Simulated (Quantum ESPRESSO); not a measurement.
Pseudopotentials and cutoff changed together for Sb₂Se₃ (Pnma, 20 atoms in the cell)

```
Sb2Se3
1.0
   13.24205     0.00000     0.00000
    0.00000     4.02251     0.00000
    0.00000     0.00000    14.52129
Sb Se
8 12
Cartesian
 11.83296   1.00563  10.70292
  1.40909   3.01689   3.81837
  8.03011   3.01689   3.44227
  5.21194   1.00563  11.07902
  8.66401   1.00563   8.92842
  4.57804   3.01689   5.59288
 11.19906   3.01689   1.66777
  2.04298   1.00563  12.85352
  2.83910   1.00563   6.27552
 10.40295   3.01689   8.24577
  3.78193   3.01689  13.53617
  9.46012   1.00563   0.98512
  2.71872   1.00563  10.27919
 10.52332   3.01689   4.24210
  3.90230   3.01689   3.01854
  9.33975   1.00563  11.50275
  0.53193   1.00563   2.13753
 12.71011   3.01689  12.38376
  6.08909   3.01689   9.39818
  7.15296   1.00563   5.12311
```

Method of the runs: PBEsol (plane waves; Quantum ESPRESSO 7.5). Pseudopotentials: PSlibrary PAW (PBE) at 30 Ry, SSSP 1.1.2 (PBE) at 40 and 50 Ry, PseudoDojo norm-conserving (PBEsol) at 90 Ry. The rows are thus no convergence series in the cutoff alone.

This is not the known stibnite-type phase of Sb₂Se₃, which is also Pnma but much denser. The starting cell comes from a database of computed structures (which also holds hypothetical and non-ambient phases and stackings), without a prior relaxation at this level. Its lattice was rescaled by a random factor within 2.5 % of one. In the base run, with a pressure of about -3 GPa the cell is away from its equilibrium volume at this level. A gap is left out here, as mesh or smearing make it unsure.

Held fixed: occupations = smearing; smearing = gauss; degauss = 0.00147 Ry; K_POINTS = automatic 1 3 1 0 0 0; conv_thr = 1e-10 Ry; mixing_beta = 0.3. Moved along with it: ecutrho, pseudopotentials, input_dft.

ΔF is the free energy per atom less that of the last row (90 Ry). It is left out for the other rows, as total energies with different pseudopotentials can't be compared.

```tsv
ecutwfc	ΔF (meV/atom)	pressure (GPa)	largest force (eV/Å)	plane waves	bands
30 Ry	–	-3.35	0.738	14513	67
40 Ry	–	-3.30	0.734	22347	115
50 Ry	–	-3.32	0.735	31161	115
90 Ry	0.00	-3.36	0.755	75351	187
```
